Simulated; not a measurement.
SnS2, response to strain

Consider SnS2 in the CdI2 type structure (space group P-3m1, No. 164; layered, stacked along the Cartesian z axis).

```xyz
3
Lattice="3.6609 0.0000 0.0000 -1.8304 3.1704 0.0000 0.0000 0.0000 5.9642" Properties=species:S:1:pos:R:3 pbc="T T T"
Sn     0.0000     0.0000     0.0000
S      0.0000     2.1136     1.4645
S      1.8304     1.0568     4.4997
```

Cartesian axes are those of the cell as printed.

Strains are applied to the cell and any free atomic positions relax; under biaxial strain the out-of-plane vector relaxes too.

The values are results of r2SCAN+rVV10 (plane waves to 500 eV, PAW, spin-orbit coupling left out), not measurements.

Notes on the quantities. pressure: mean of the normal stresses, compression positive.

| change | gap character | band gap | smallest direct gap | pressure | volume per atom |
|---|---|---|---|---|---|
| base | indirect, Γ → L–M (33 % along) | 1.76 eV | 2.23 eV | 0.00 GPa | 23.07 Å³ |
| biaxial strain −2.00 %, plane normal [001], relaxed out of plane | indirect, k = (0, 0.100, 0.167) in the run's primitive reciprocal basis → L–M (33 % along) | 1.80 eV | 2.24 eV | 2.36 GPa | 22.50 Å³ |
| biaxial strain −1.95 %, plane normal [001], relaxed out of plane | indirect, k = (0, 0.100, 0.167) in the run's primitive reciprocal basis → L–M (33 % along) | 1.80 eV | 2.24 eV | 2.29 GPa | 22.52 Å³ |
| biaxial strain +1.08 %, plane normal [001], relaxed out of plane | indirect, Γ → L–M (33 % along) | 1.63 eV | 2.07 eV | -1.12 GPa | 23.37 Å³ |
| isotropic strain −2.15 % | indirect, K–Γ (73 % along) → L–M (33 % along) | 1.78 eV | 2.29 eV | 3.51 GPa | 21.62 Å³ |
| isotropic strain −1.71 % | indirect, K–Γ (73 % along) → L–M (33 % along) | 1.77 eV | 2.28 eV | … | 21.91 Å³ |
| uniaxial strain ε_xx = +4.16 % | indirect, Γ → k = (0, -1/2, 0.167) in the run's primitive reciprocal basis | 1.42 eV | 1.89 eV | -2.21 GPa | 24.03 Å³ |
| uniaxial strain ε_zz = −4.68 % | indirect, Γ → k = (0, 0.400, 1/3) in the run's primitive reciprocal basis | 1.48 eV | 2.06 eV | … | 21.99 Å³ |
| uniaxial strain ε_zz = +1.34 % | indirect, k = (0.100, 0.100, 0) in the run's primitive reciprocal basis → L–M (33 % along) | 1.81 eV | 2.21 eV | -0.20 GPa | 23.38 Å³ |
| tensor shear ε_xy = +0.94 % | indirect, k = (0.100, 0.100, 0) in the run's primitive reciprocal basis → k = (-1/2, -1/2, 1/3) in the run's primitive reciprocal basis | 1.67 eV | 2.21 eV | 0.01 GPa | 23.07 Å³ |

**Question.** Some entries are withheld; estimate them.

**Answer.** 
- isotropic strain −1.71 %, pressure: 2.70 GPa
- uniaxial strain ε_zz = −4.68 %, pressure: 1.14 GPa

Whether these cells are dynamically stable was not tested. k-point labels follow each cell's own Brillouin zone.

The program is a quantum-chemistry and plane-wave code.
